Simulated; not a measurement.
```
CELL_PARAMETERS angstrom
      4.02460     0.00000     0.00000
      0.00000     4.02460     0.00000
      0.00000     0.00000    33.20793
ATOMIC_POSITIONS crystal
  Sr 0.00000 0.00000 0.00152
  O  0.50000 0.50000 0.99298
  Hf 0.50000 0.50000 0.06363
  O  0.50000 0.00000 0.05333
  O  0.00000 0.50000 0.05333
  Sr 0.00000 0.00000 0.13474
  O  0.50000 0.50000 0.12348
  Hf 0.50000 0.50000 0.19457
  O  0.50000 0.00000 0.18493
  O  0.00000 0.50000 0.18493
  Sr 0.00000 0.00000 0.26589
  O  0.50000 0.50000 0.25451
  Hf 0.50000 0.50000 0.32561
  O  0.50000 0.00000 0.31599
  O  0.00000 0.50000 0.31599
  Sr 0.00000 0.00000 0.39680
  O  0.50000 0.50000 0.38555
  Hf 0.50000 0.50000 0.45562
  O  0.50000 0.00000 0.44592
  O  0.00000 0.50000 0.44592
  Na 0.00000 0.00000 0.52471
  O  0.50000 0.50000 0.51691
  Nb 0.50000 0.50000 0.57652
  O  0.50000 0.00000 0.57633
  O  0.00000 0.50000 0.57633
  Na 0.00000 0.00000 0.63830
  O  0.50000 0.50000 0.63597
  Nb 0.50000 0.50000 0.69603
  O  0.50000 0.00000 0.69545
  O  0.00000 0.50000 0.69545
  Na 0.00000 0.00000 0.75573
  O  0.50000 0.50000 0.75515
  Nb 0.50000 0.50000 0.81546
  O  0.50000 0.00000 0.81477
  O  0.00000 0.50000 0.81477
  Na 0.00000 0.00000 0.87274
  O  0.50000 0.50000 0.87435
  Nb 0.50000 0.50000 0.93538
  O  0.50000 0.00000 0.93492
  O  0.00000 0.50000 0.93492
```

Method: PBE (plane waves to 420 eV, PAW). No spin–orbit coupling; the runs are not spin-polarised. Its k-point mesh 9×9×1, Fermi–Dirac width 0.05 eV.

**Question.** This cell holds two materials in layers. Name them, and give its main results.

**Answer.** A (001) superlattice of 4 unit cells of SrHfO3 and 4 of NaNbO3 (both in the cubic perovskite type), in-plane lattice that of KTaO3; the cell holds Sr4O24Hf4Na4Nb4 (SrHfO3 and NaNbO3 held in this type, which need not be the stable form; untilted, as the cell's symmetry holds it, where a distortion can lie lower; ending in P4mm with a mean c/a of 1.03, so no longer cubic).
The strain of bulk SrHfO3 held on this lattice, in plane and along the normal is -3.03 %, then +1.45 % and the strain of bulk NaNbO3 held on this lattice, in plane and along the normal is +1.22 %, then -0.42 %. The band offsets is not given, since the middle of a layer isn't like its bulk (the averaged potential bends, or planes rumple or pair).
